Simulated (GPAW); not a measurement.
Band structure of AgGaS₂ (I-42d, 8 atoms in the cell).

```xyz
8
Lattice="-2.9436 2.9436 5.2638 2.9436 -2.9436 5.2638 2.9436 2.9436 -5.2638" Properties=species:S:1:pos:R:3 pbc="T T T"
Ga     0.0000     0.0000     5.2638
Ga     2.9436     0.0000     2.6319
Ag     0.0000     0.0000     0.0000
Ag     0.0000     2.9436     2.6319
S      1.2363     1.4718     6.5798
S      1.4718    -1.2363     3.9479
S      1.7073     1.4718     1.3160
S      1.4718     4.1800    -1.3160
```

Method: PBE, GPAW PAW datasets PBE (gpaw-data 1.0.1) (plane waves; GPAW).

Settings: mode = pw; ecut = 600 eV; xc = PBE; kpts = 4 4 4; mesh shift (steps) = 0 0 0; occupations.name = fermi-dirac; occupations.width = 0.02 eV; nbands = -6; convergence.forces = 0.001 eV/Å; convergence.bands = -4; symmetry.symmorphic = false; symmetry.tolerance = 0.0005; maxiter = 120; bandpath_npoints = 40.

The starting cell has typed, rounded lattice constants, without a prior relaxation at this level. Its lattice was rescaled by a random factor within 2.5 % of one.

**Question.** Predict the gap along the standard path and the places of the band edges.

**Answer.** The gap along the path is 0.89 eV, direct at Γ to within 0.01 eV.

Levels in eV from the top of the valence band on the SCF mesh, bands 29 to 36:
```tsv
point	29	30	31	32	33	34	35	36
Γ	-1.48	-0.29	-0.29	0.00	0.89	2.93	3.38	4.49
X	-0.72	-0.72	-0.42	-0.42	2.24	2.24	3.81	3.81
Y	-0.78	-0.78	-0.46	-0.46	2.45	2.45	4.11	4.11
S	-1.32	-1.24	-0.52	-0.19	2.81	3.13	3.43	4.21
Z	-0.99	-0.99	-0.75	-0.75	3.03	3.03	3.34	3.34
S1	-1.32	-1.24	-0.52	-0.19	2.81	3.13	3.43	4.21
N	-1.36	-1.32	-0.57	-0.24	2.70	3.25	4.04	4.72
P	-0.81	-0.81	-0.56	-0.56	2.52	2.52	3.51	3.51
Y1	-0.78	-0.78	-0.46	-0.46	2.45	2.45	4.11	4.11
```
